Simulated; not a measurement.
Input and output of a self-consistent single point for TcNi3 (Fm-3m, 4 atoms in the cell) (unnamed code)

Method: PBE (plane waves, PAW; the unnamed code).

Input:

Unnamed-code input:
```yaml
crystal:
  lattice:
    - [0.000000, 3.033449, 3.033449]
    - [3.033449, 0.000000, 3.033449]
    - [3.033449, 3.033449, 0.000000]
  atoms:
    - { symbol: Tc, position: [0.000000, 0.000000, 0.000000] }
    - { symbol: Ni, position: [0.500000, 0.500000, 0.500000], spin: 2.0 }
    - { symbol: Ni, position: [0.250000, 0.250000, 0.250000], spin: 2.0 }
    - { symbol: Ni, position: [0.750000, 0.750000, 0.750000], spin: 2.0 }
kpoints:
  mp_grid: { grid: [8, 8, 8] }
hamiltonian:
  xc: pbe
  pseudopotentials: { kind: paw }
magnetization:
  spin_polarized: true
scf:
  occupations: { method: cold, width: 0.272 eV }
output:
  forces: true
  eigenvalues: true
  stress: true
```

Log, with long lists cut:

```
WARN basis.ecutwfc = 500 eV, the default
WARN dft: RAYON_NUM_THREADS=1 ignored (pool sized by the plan → 1); use --threads N
Pseudopotentials: kind: paw
Pseudopotential: Tc, paw, valence charge 15
Pseudopotential: Ni, paw, valence charge 18
Crystal: 4 atoms, lattice volume = 55.826 Å³
Basis set: ecut = 500 eV, 1411 PW (Γ), exchange–correlation on 64×64×64 points (8 copies of the dense FFT grid, shifted against one another)
Bands: 45, of which v1, the nominal top of the filled ones, is band 35 counted from 1 (34 counted from 0)
Symmetry: 48 space group operations
Space group: Fm-3m (ITA 225), of the structure as read, at distance tolerance 3.8e-5 Å
Magnetic group: BNS 225.116 (UNI 1618), of the structure as read, at distance tolerance 3.8e-5 Å
k-points: 29 of 512
Initial density: superposition of atomic densities (chi_scale 0.1, normalization cell)
Starting moments: Σ|m| = 6 μB on 3 of 4 sites
Initial wavefunctions: pseudopotential atomic-orbital guess
Eigensolver: davidson
Functional: x = pbe(κ = 0.804, μ = 0.2195149727645171), c = pbe(β = 0.06672455060314922)
iter 1 solved again at ethr=1.65e-3 eV; its pass at ethr=3.10e-3 eV (dr2=1.14e0 eV) is discarded
SCF iter   1: F=—  HF=-22914.619249 eV  |F-HF|=—  |Δ(HF+E_count)|=         —  Δρ=1.38e-1 (↑1.38e-1 ↓9.41e-2)  dr2=1.14e0  dr2_m=6.78e0  M=2.598 μB ∫|m|=2.765 μB  β_m=0.30  ethr=1.65e-3  ⟨swp⟩=1.0  Hψ=11227  notcnv=0
Mixer restart at iter 1: flushing history
all-band conjugate gradients solve this SCF's bands
preconditioner: auto → Kerker (q_TF=auto, 2.826 Å⁻¹)
spin=Collinear: Kerker preconditioning applied to the charge; magnetization (m = ρ↑ − ρ↓) channel mixes plain (no charge-response kernel on spin).
SCF iter   2: F=—  HF=-22914.202422 eV  |F-HF|=—  |Δ(HF+E_count)|=   4.17e-1  Δρ=1.39e-1 (↑1.06e-1 ↓1.39e-1)  dr2=1.19e0  dr2_m=7.50e0  M=1.492 μB ∫|m|=1.673 μB  β_m=0.65  ethr=1.65e-3  ⟨swp⟩=2.1  Hψ=4079  notcnv=0
   [... lines left out ...]
SCF iter  34: F=-22915.821449 eV  HF=-22915.821450 eV  |F-HF|=7.89e-7  |Δ(HF+E_count)|=   3.70e-8  S|Δr|=    0.00e0  Δρ=2.32e-5 (↑2.17e-5 ↓2.32e-5)  dr2=8.58e-7  dr2_m=2.16e-8  M=0.422 μB ∫|m|=0.574 μB  β_m=0.79  ethr=1.07e-9  ⟨swp⟩=1.7  Hψ=2973  [...]
SCF iter  35: F=-22915.821449 eV  HF=-22915.821450 eV  |F-HF|=7.67e-7  |Δ(HF+E_count)|=   6.22e-8  S|Δr|=    0.00e0  Δρ=2.16e-5 (↑2.09e-5 ↓2.16e-5)  dr2=8.11e-7  dr2_m=5.15e-9  M=0.425 μB ∫|m|=0.577 μB  β_m=0.89  ethr=1.07e-9  ⟨swp⟩=2.1  Hψ=3511  [...]
SCF iter  36: F=-22915.821450 eV  HF=-22915.821450 eV  |F-HF|=1.33e-8  |Δ(HF+E_count)|=   1.76e-8  S|Δr|=    0.00e0  Δρ=4.43e-6 (↑4.43e-6 ↓1.68e-6)  dr2=1.48e-8  dr2_m=1.70e-9  M=0.429 μB ∫|m|=0.584 μB  β_m=0.94  ethr=1.45e-10  ⟨swp⟩=8.3  Hψ=13692  notcnv=0
SCF iter  37: F=-22915.821450 eV  HF=-22915.821450 eV  |F-HF|=4.32e-9  |Δ(HF+E_count)|=   1.50e-8  S|Δr|=    0.00e0  Δρ=2.24e-6 (↑2.24e-6 ↓1.02e-6)  dr2=4.69e-9  dr2_m=3.17e-10  M=0.428 μB ∫|m|=0.582 μB  ethr=2.14e-11  ⟨swp⟩=4.1  Hψ=8615  notcnv=0
SCF 1 converged in 37 iterations: F = -22915.821450 eV  dr2 = 4.69e-9
WARN: the starting moments were not kept: the SCF closed with an absolute magnetisation of 5.8e-1 μB, where they sum to 6 μB in size (3 sites) …
Stability not checked (fill_not_monotonic)
SCF converged after 37 iterations
Magnetization: 0.4282 μB (34.7141 up, 34.2859 down)
Absolute magnetization: 0.5818 μB (∫|ρ↑−ρ↓|, with the PAW one-centre terms)
Spin contamination: 0.0187 ħ² per cell (⟨S²⟩ above its minimum at these occupations)
Per-site moments (μB) at R_I (Å): [(0.19201792932153086, 1.0836556067223568), (-0.07059835381986787, 1.0836556067223566), (0.14084649963864954, 1.0836556067223568), (0.14084649963864937, 1.0836556067223566)]
Free energy (F): -22915.821450 eV
Harris-Foulkes:  -22915.821450 eV  (|F-HF|=4.32e-9)
Internal energy: -22915.871022 eV  (E = F + TS)
E sigma→0 (E₀):  -22915.837974 eV
Entropy (-TS):   0.049572 eV (12.393 meV/atom)
Fermi energy:    15.678958 eV
--- Per-component energies (eV) ---
  E_band       = -1116.382467
  E_kinetic    = 1455.438957
  E_local      = -12749.585119  (includes V_loc(G=0)·N_el)
  E_nonlocal   = 2198.766453
  E_hartree    = 5149.109761
   [... lines left out ...]
--- Stress (GPa, compression-positive) ---
      -25.929706       0.000000       0.000000
        0.000000     -25.929706       0.000000
        0.000000       0.000000     -25.929706
  P = ⅓ Tr σ = -25.9297 GPa (-259.297 kbar)
  The stress holds the Pulay correction. Without it, at fixed plane waves, as pw.x and ABINIT print it: P = -25.9653 GPa
--- Band table (eV; the first three rows and the last of 58) ---
  k-point 0 ↑: bands = ["-87.3971", "-87.3952", "-87.0007", "-51.4700", "-47.7873", "-47.7873", "-47.7873", "-47.7797", "-47.7797", "-47.7797", "-47.3929", "-47.3929", "-47.3929", "-23.4730", "-23.4730", "-23.4730", "8.0447", "12.0092", "12.0092", [...]
  k-point 1 ↑: bands = ["-87.3970", "-87.3953", "-87.0007", "-51.4701", "-47.7874", "-47.7871", "-47.7871", "-47.7801", "-47.7801", "-47.7795", "-47.3929", "-47.3928", "-47.3928", "-23.4740", "-23.4731", "-23.4731", "8.2608", "12.0848", "12.0848", [...]
  k-point 2 ↑: bands = ["-87.3968", "-87.3955", "-87.0007", "-51.4703", "-47.7870", "-47.7865", "-47.7865", "-47.7809", "-47.7809", "-47.7793", "-47.3931", "-47.3926", "-47.3926", "-23.4766", "-23.4734", "-23.4734", "8.8841", "12.2903", "12.2903", [...]
  k-point 28 ↓: bands = ["-87.2298", "-87.2298", "-87.0810", "-51.3225", "-47.6314", "-47.6267", "-47.6240", "-47.6240", "-47.6147", "-47.6147", "-47.4694", "-47.4694", "-47.4664", "-23.3180", "-23.3180", "-23.3153", "11.4699", "11.7001", "11.7001", [...]
```

The run converged in 37 iterations.

The starting cell was generated: these elements placed on a structure prototype, without a prior relaxation; it need not be a known phase or ordering of this composition. The moments shrank to a small part of their start, a low-spin state that is probably not the lowest: at iteration 10, among the lines left out, the SCF was nearly converged at a Harris-Foulkes energy of -22915.952 eV, below the final -22915.821 eV, and then left that state. The energy, moments and pressure printed here belong to the higher state. The program warned that a starting moment was not kept. With a pressure of about -26 GPa the cell is away from its equilibrium volume at this level. The unnamed code's pressure includes its estimate of the finite-basis (Pulay) stress.
